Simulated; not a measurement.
System: F vacancy in MgF2 (Pnnm) (charge state +1). All values below come from PBE, PAW (plane waves to 420 eV).

Cell of 72 host sites held at the relaxed PBE lattice; the Γ point alone; Fermi-Dirac width 0.01 eV, spin-restricted; finite-size errors left in. Energies are static. The charge state is imposed; whether it is stable for some Fermi level was not computed. Forms of the defect that were not tried may lie lower.

Barriers: single points on a 2×2×2 k-point mesh shifted by half a step at the bands' geometries.

The step: one F atom jumps into the vacancy from a nearby F site; the atom moves 3.02 Å along (0.00, 0.00, -0.98) of the unit cell; the moving atom starts with neighbours Mg at 1.99, Mg at 2.01, Mg at 2.03 Å and ends with Mg at 1.99, Mg at 2.01, Mg at 2.03 Å.

What is the computed migration barrier of this step (PBE, PAW)?

1.17 eV, the same both ways. At the saddle the moving atom has neighbours 2 F at 2.44; Mg at 1.89, 2 Mg at 2.30 Å. The saddle point's order was not checked, and it lies on a symmetry element of the cell, where a band can be held.
